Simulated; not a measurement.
# Pressure series in SiO2

Start from SiO₂ (space group P4_32_12, No. 96).

```cif
data_O8Si4
_chemical_formula_sum 'Si4 O8'
_space_group_name_H-M_alt 'P43212'
_space_group_IT_number 96
_space_group_name_Hall 'P 4nw 2abw'
_cell_length_a 5.03022
_cell_length_b 5.03022
_cell_length_c 7.01275
_cell_angle_alpha 90.000
_cell_angle_beta 90.000
_cell_angle_gamma 90.000
loop_
_atom_site_label
_atom_site_type_symbol
_atom_site_symmetry_multiplicity
_atom_site_Wyckoff_symbol
_atom_site_fract_x
_atom_site_fract_y
_atom_site_fract_z
_atom_site_occupancy
Si1 Si 4 a 0.20224 0.20224 0.00000 1
O1 O 8 b 0.39875 0.26029 0.17800 1
```

Cell and atoms are relaxed at each pressure.

Method: PBEsol/PAW, no spin-orbit coupling.

Notes on the quantities. enthalpy: H = E + PV relative to the base's energy.

```csv
case,width of the top valence band,density,enthalpy
base,0.63 eV,2.25 g/cm³,–
pressure −2 GPa,0.79 eV,1.92 g/cm³,-0.20 eV/atom
pressure −1 GPa,0.72 eV,2.07 g/cm³,-0.10 eV/atom
pressure 0.3 GPa,0.61 eV,2.30 g/cm³,+0.03 eV/atom
pressure 0.7 GPa,0.58 eV,2.36 g/cm³,+0.06 eV/atom
pressure 1.5 GPa,0.53 eV,2.48 g/cm³,+0.13 eV/atom
pressure 3 GPa,0.51 eV,2.65 g/cm³,+0.25 eV/atom
pressure 5 GPa,0.52 eV,2.83 g/cm³,+0.40 eV/atom
pressure 7.5 GPa,0.56 eV,2.99 g/cm³,+0.58 eV/atom
pressure 10 GPa,0.60 eV,3.12 g/cm³,+0.75 eV/atom
```

The levels and masses belong to the bands next to the band gap. Load acts through the strain it causes; cell and atoms are relaxed under it. Stability against distortions was not tested. Competing high-pressure phases were not computed.
